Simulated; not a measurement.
Step 1 of the relaxation of B on the Si site in CoSi (P2_13), charge 0: positions (Å) and forces (eV/Å). These are PBE, PAW (plane waves to 420 eV) values and carry that method's errors. 4×4×4 shifted k-points, no spin polarisation. The relaxation began from host sites. No random moves were made, so the site's symmetry is held.

```
64
Lattice="8.8608 0.0000 0.0000 0.0000 8.8608 0.0000 0.0000 0.0000 8.8608" Properties=species:S:1:pos:R:3:forces:R:3 pbc="T T T"
Co     0.6425     0.6425     0.6425   -0.0842    0.1311    0.3166
Co     1.5727     3.7880     2.8577   -0.1311   -0.3166   -0.0842
Co     2.8577     1.5727     3.7880   -0.7521   -0.0259   -0.2998
Co     3.7880     2.8577     1.5727    0.0152   -0.0010   -0.0107
B      0.6948     1.5204     2.9100    0.2298   -0.2298    0.2298
Si     1.5204     2.9100     0.6948   -0.1435   -0.2234    0.3612
Si     2.9100     0.6948     1.5204   -0.3582    0.1505    0.2138
Si     3.7356     3.7356     3.7356   -0.0972   -0.0894   -0.0387
Co     0.6425     0.6425     5.0729    0.0259    0.2998   -0.7521
Co     1.5727     3.7880     7.2881    0.0296    0.0315   -0.0203
Co     2.8577     1.5727     8.2184    0.0034    0.0133   -0.0121
Co     3.7880     2.8577     6.0032    0.0453    0.0006    0.0310
Si     0.6948     1.5204     7.3404   -0.0090   -0.0393    0.0151
Si     1.5204     2.9100     5.1252   -0.1505   -0.2138   -0.3582
Si     2.9100     0.6948     5.9508   -0.0602    0.0225   -0.1082
Si     3.7356     3.7356     8.1660   -0.0138   -0.0134    0.0043
Co     0.6425     5.0729     0.6425    0.0007    0.0016   -0.0245
Co     1.5727     8.2184     2.8577   -0.2998    0.7521    0.0259
Co     2.8577     6.0032     3.7880    0.0188    0.0212    0.0278
Co     3.7880     7.2881     1.5727    0.0310   -0.0453   -0.0006
Si     0.6948     5.9508     2.9100    0.0393   -0.0151   -0.0090
Si     1.5204     7.3404     0.6948   -0.0387    0.0972    0.0894
Si     2.9100     5.1252     1.5204   -0.0512   -0.0510    0.0501
Si     3.7356     8.1660     3.7356   -0.1082    0.0602   -0.0225
Co     0.6425     5.0729     5.0729   -0.0133    0.0121    0.0034
Co     1.5727     8.2184     7.2881    0.0278   -0.0188   -0.0212
Co     2.8577     6.0032     8.2184   -0.0048    0.0062    0.0013
Co     3.7880     7.2881     6.0032    0.0244   -0.0244    0.0244
Si     0.6948     5.9508     7.3404    0.0024   -0.0102    0.0012
Si     1.5204     7.3404     5.1252   -0.0225    0.1082   -0.0602
Si     2.9100     5.1252     5.9508   -0.0076   -0.0088   -0.0093
Si     3.7356     8.1660     8.1660   -0.0093    0.0076    0.0088
Co     5.0729     0.6425     0.6425   -0.0203   -0.0296   -0.0315
Co     6.0032     3.7880     2.8577   -0.0016    0.0245    0.0007
Co     7.2881     1.5727     3.7880    0.3166    0.0842   -0.1311
Co     8.2184     2.8577     1.5727    0.5356   -0.5356    0.5356
Si     5.1252     1.5204     2.9100    0.0151    0.0090    0.0393
Si     5.9508     2.9100     0.6948    0.0739    0.0048    0.0375
Si     7.3404     0.6948     1.5204    0.3612    0.1435    0.2234
Si     8.1660     3.7356     3.7356    0.2234   -0.3612   -0.1435
Co     5.0729     0.6425     5.0729   -0.0212   -0.0278    0.0188
Co     6.0032     3.7880     7.2881    0.0066    0.0130   -0.0091
Co     7.2881     1.5727     8.2184   -0.0245   -0.0007   -0.0016
Co     8.2184     2.8577     6.0032    0.0010    0.0107    0.0152
Si     5.1252     1.5204     7.3404    0.0012   -0.0024    0.0102
Si     5.9508     2.9100     5.1252    0.0510   -0.0501   -0.0512
Si     7.3404     0.6948     5.9508    0.0894    0.0387   -0.0972
Si     8.1660     3.7356     8.1660   -0.0048   -0.0375    0.0739
Co     5.0729     5.0729     0.6425   -0.0091   -0.0066   -0.0130
Co     6.0032     8.2184     2.8577   -0.0121   -0.0034   -0.0133
Co     7.2881     6.0032     3.7880   -0.0315    0.0203    0.0296
Co     8.2184     7.2881     1.5727   -0.0107   -0.0152    0.0010
Si     5.1252     5.9508     2.9100    0.0102   -0.0012    0.0024
Si     5.9508     7.3404     0.6948    0.0043    0.0138    0.0134
Si     7.3404     5.1252     1.5204    0.0375   -0.0739   -0.0048
Si     8.1660     8.1660     3.7356    0.2138    0.3582   -0.1505
Co     5.0729     5.0729     5.0729   -0.0062   -0.0013   -0.0048
Co     6.0032     8.2184     7.2881    0.0013    0.0048   -0.0062
Co     7.2881     6.0032     8.2184   -0.0130    0.0091    0.0066
Co     8.2184     7.2881     6.0032   -0.0006   -0.0310    0.0453
Si     5.1252     5.9508     7.3404    0.0028   -0.0028    0.0028
Si     5.9508     7.3404     5.1252    0.0088    0.0093   -0.0076
Si     7.3404     5.1252     5.9508    0.0134   -0.0043   -0.0138
Si     8.1660     8.1660     8.1660    0.0501    0.0512    0.0510
```

The cell's energy here lies 0.25 eV above the relaxed end, reached after 5 steps.
